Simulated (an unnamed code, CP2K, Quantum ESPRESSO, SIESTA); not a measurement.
# One structure in several programs: the (001) slab of AlCo (cut from a parent of space group no. 221; 6 atoms in the cell)

Self-consistent single point, at a second geometry (atoms moved at random). First geometry:

```
AlCo
1.0
    2.77485     0.00000     0.00000
    0.00000     2.77485     0.00000
    0.00000     0.00000    23.04850
Al Co
3 3
Direct
  0.00000   0.00000   0.40826
  0.00000   0.00000   0.53058
  0.00000   0.00000   0.65291
  0.50000   0.50000   0.34709
  0.50000   0.50000   0.46942
  0.50000   0.50000   0.59174
```

Second geometry:
```xyz
6
Lattice="2.7749 0.0000 0.0000 0.0000 2.7749 0.0000 0.0000 0.0000 23.0485" Properties=species:S:1:pos:R:3 pbc="T T T"
Al    -0.0427     0.0136     9.3842
Al     0.0251     0.0096    12.2324
Al     0.0142    -0.0806    15.0330
Co     1.4024     1.3803     7.9826
Co     1.3891     1.3871    10.8683
Co     1.3741     1.4523    13.6451
```

Shared settings, as the unnamed code writes them: kpoints.mp_grid.grid = 12 12 1; scf.occupations.method = gaussian; scf.occupations.width = 0.136 eV. Potentials and cutoffs stand in the table.

```tsv
code	model	ΔF from the first geometry (meV/atom)	largest force (eV/Å)	cutoff
SIESTA	GGA PBE, numerical atomic orbitals TZP, PseudoDojo PBE standard norm-conserving potentials (rewritten from UPF to PSML)	13.0	1.119	grid 300 Ry
unnamed code	PBE, default PAW files	12.0	1.138	default
CP2K	PBE, GPW, DZVP-MOLOPT-SR-GTH basis, GTH-PBE potentials (GTH_POTENTIALS)	13.0	1.121	grid 600 Ry
Quantum ESPRESSO	PBE, PSlibrary ultrasoft (PBE) pseudopotentials	12.4	1.150	50 Ry
```

Size of the force on each atom (eV/Å): Sizes of forces hide their directions.

```csv
code,Al1,Al2,Al3,Co4,Co5,Co6
SIESTA,0.712,0.446,0.929,0.423,0.537,1.119
unnamed code,0.675,0.427,0.898,0.298,0.524,1.138
CP2K,0.650,0.425,0.942,0.358,0.566,1.121
Quantum ESPRESSO,0.672,0.432,0.926,0.296,0.536,1.150
```

On the unnamed code's run: spin polarisation is off. The two faces of this cut differ, and no dipole correction was used.

The spread over the programs that give each value: ΔF from the first geometry within 1.0 meV/atom; largest force within 0.031 eV/Å.

SIESTA and CP2K use small atom-centred bases, whose incompleteness enters pressures, forces and empty levels differently from a plane-wave cutoff. In the force vectors, SIESTA (by 0.208) and CP2K (by 0.132) lie more than 0.08 eV/Å from the median of the plane-wave programs.

The starting cell comes from a database of computed structures (which also holds hypothetical and non-ambient phases and stackings), without a prior relaxation at this level. The slab is cut from that crystal, and its faces are unrelaxed. Its lattice was rescaled in the plane by a random factor within 2.5 % of one. For this run, on top of that: atoms moved at random.

Keys are those of the unnamed code.
